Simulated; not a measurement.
The reference is LaN in the rock salt structure (space group Fm-3m, No. 225; a model cell).

```
LaN
1.0
    0.00000     2.62571     2.62571
    2.62571     0.00000     2.62571
    2.62571     2.62571     0.00000
La N
1 1
Direct
  0.50000   0.50000   0.50000
  0.00000   0.00000   0.00000
```

Level of theory: Kohn–Sham DFT with the PBEsol functional, run with PAW and 420 eV plane waves, no spin-orbit coupling.

Base values:

```
Item                  Result
-------------------  -------
Lattice parameter a  5.251 Å
Band gap                zero
```

Now apply this change: hydrostatic tension (pressure −2 GPa).

### Question
What happens to the lattice parameter a and band gap?

### Answer
The lattice parameter a rises by 0.028 Å to 5.279 Å; the band gap stays zero.

Load acts through the strain it causes; cell and atoms are relaxed under it. Whether these cells are dynamically stable was not tested. The base started in P3_121 and relaxed to Fm-3m at this level. The final runs are not spin-polarised. A zero or small gap of LaN can be the functional's error rather than a property of the material.
